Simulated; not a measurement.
## Response to strain in ZnSiP2

Take ZnSiP2 in the chalcopyrite structure (space group I-42d, No. 122; a = 5.306 Å, c = 10.380 Å) as the base. Axes: x, y, z lie along a, b, c of the conventional cell.

Strains are applied to the cell and any free atomic positions relax.

Level of theory: LDA, PAW, cutoff 420 eV, no spin-orbit coupling.

Notes on the quantities. energy relative to the base: free energy F.

```csv
change,band gap,energy relative to the base,volume per atom
base,1.11 eV,0 meV/atom,18.27 Å³
uniaxial strain ε_zz = +0.75 %,___,___,18.40 Å³
uniaxial strain ε_zz = +1.50 %,1.23 eV,+1.9 meV/atom,18.54 Å³
uniaxial strain ε_zz = +2.25 %,1.25 eV,___,18.68 Å³
uniaxial strain ε_zz = +3.00 %,1.23 eV,+7.5 meV/atom,18.82 Å³
```

Q: Complete the table.

A: 
- uniaxial strain ε_zz = +0.75 %, band gap: 1.19 eV
- uniaxial strain ε_zz = +0.75 %, energy relative to the base: +0.5 meV/atom
- uniaxial strain ε_zz = +2.25 %, energy relative to the base: +4.3 meV/atom

Whether these cells are dynamically stable was not tested.
